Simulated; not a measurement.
TiN (rock salt; ideal stoichiometry), cell Ti32N32, begun in the crystal structure [in the run: it stayed crystalline; mean temperature 295 K (target 300 K)]; MD at a mean temperature of 295 K and a mean pressure of -0.1 GPa, 7.5 ps sampled (in preparation the cell's shape was held), k-points: one point, (1/4, 1/4, 1/4), no spin polarisation or spin-orbit coupling.

Prepared at the same level. The single k-point off the zone centre breaks the cell's symmetry and adds a spurious shear stress. Nuclei are classical, so zero-point motion is missing. On the run's last frame a denser k-mesh moved the forces by 0.137 eV/Å rms, the static pressure by -0.19 GPa and the free energy by -3 meV/atom, which is about how far such values are converged. Warnings of the run: stress scf threshold loose, symmetry auto disabled.

### Question
Give the volume per atom; first peak of g(N-Ti) at the level PBE.

### Answer

The volume per atom is 9.7 Å³ and the first peak of g(N-Ti) is 2.13 Å, height 11.5.
